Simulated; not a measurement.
Starting structure for N on the 1x1 (0001) surface of hcp Co, ferromagnetic, one in a 2x1 cell, started at the site 'hollow Co-Co-Co over Co at depth 2.0 Å'.

```xyz
9
Lattice="4.9858 0.0000 0.0000 -1.2465 2.1589 0.0000 0.0000 0.0000 25.5000" Properties=species:S:1:pos:R:3 pbc="T T T"
Co     1.2465     0.7196     9.7630
Co     3.7394     0.7196     9.7630
Co     0.0000     1.4393    11.7164
Co     2.4929     1.4393    11.7164
Co     1.2465     0.7196    13.7836
Co     3.7394     0.7196    13.7836
Co     0.0000     1.4393    15.7370
Co     2.4929     1.4393    15.7370
N      1.2465     0.7196    17.1570
```

Method: PBE (plane waves to 420 eV, PAW).

Slab: 9 atoms, 6.0 Å thick at the start under the adsorbate (thin: gaps and levels are the slab's own); k 7x14x1, smearing 0.1 eV, dipole-corrected; 4 atoms held, the rest relaxed; start symmetry kept, larger cells not searched; spin-polarised, no spin-orbit, no U, no dispersion correction. Held atoms (counted from 1): 1, 2, 3, 4.

### Question
Which atoms move most when this structure relaxes, how far, and what energy is gained?

### Answer
the energy falls by 1.10 eV. At the end it is bonded to 3 Co. In PBE it is, or lies within 0.03 eV of, the lowest of the starts that converged. Moves over a fifth of the largest (Å, atoms counted from 1):

```
atom    Δx    Δy     Δz
----  ----  ----  -----
N9    0.08  0.04  -0.36
Co7   0.00  0.00   0.10
```

Path of the relaxation:

```csv
step,E − E_final (eV),largest force component (eV/Å)
1,1.095,4.286
2,0.531,3.366
3,0.017,0.372
4,0.002,0.127
5,0.002,0.057
6,0.000,0.009
```
